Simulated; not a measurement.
The starting structures come from a database of crystals and need not be the phases stable at ambient conditions.

**Evanescent states of CaSnS₃ (R-3, not sure to be the ambient phase, 10 atoms a cell, 24.6 Å³ an atom, -3 GPa at this level) along the normal of (110)**

The numbers are results of PBEsol (plane waves, PAW), not measurements.

The gap is the functional's own, uncorrected, and κ follows it; spin-orbit coupling is left out.

Energies count from the valence-band top; κ is the least over a 4×4 mesh across the current.

```json
[
 {"E (eV)": "0.04", "κ (1/Å)": "0.085", "where": "off Γ"},
 {"E (eV)": "0.14", "κ (1/Å)": "0.122", "where": "Γ"},
 {"E (eV)": "0.23", "κ (1/Å)": "0.131", "where": "Γ"},
 {"E (eV)": "0.32", "κ (1/Å)": "0.138", "where": "Γ"},
 {"E (eV)": "0.41", "κ (1/Å)": "?", "where": "Γ"},
 {"E (eV)": "0.49", "κ (1/Å)": "?", "where": "Γ"},
 {"E (eV)": "0.58", "κ (1/Å)": "?", "where": "Γ"},
 {"E (eV)": "0.68", "κ (1/Å)": "?", "where": "Γ"},
 {"E (eV)": "0.77", "κ (1/Å)": "?", "where": "Γ"},
 {"E (eV)": "0.85", "κ (1/Å)": "?", "where": "Γ"},
 {"E (eV)": "0.94", "κ (1/Å)": "?", "where": "Γ"},
 {"E (eV)": "1.03", "κ (1/Å)": "?", "where": "Γ"},
 {"E (eV)": "1.12", "κ (1/Å)": "0.123", "where": "Γ"},
 {"E (eV)": "1.22", "κ (1/Å)": "0.111", "where": "Γ"},
 {"E (eV)": "1.30", "κ (1/Å)": "0.093", "where": "Γ"},
 {"E (eV)": "1.40", "κ (1/Å)": "0.066", "where": "Γ"}
]
```

Question: What belongs in the gaps?

Answer: 
- 0.41, κ (1/Å): 0.143
- 0.49, κ (1/Å): 0.146
- 0.58, κ (1/Å): 0.148
- 0.68, κ (1/Å): 0.148
- 0.77, κ (1/Å): 0.146
- 0.85, κ (1/Å): 0.144
- 0.94, κ (1/Å): 0.139
- 1.03, κ (1/Å): 0.132
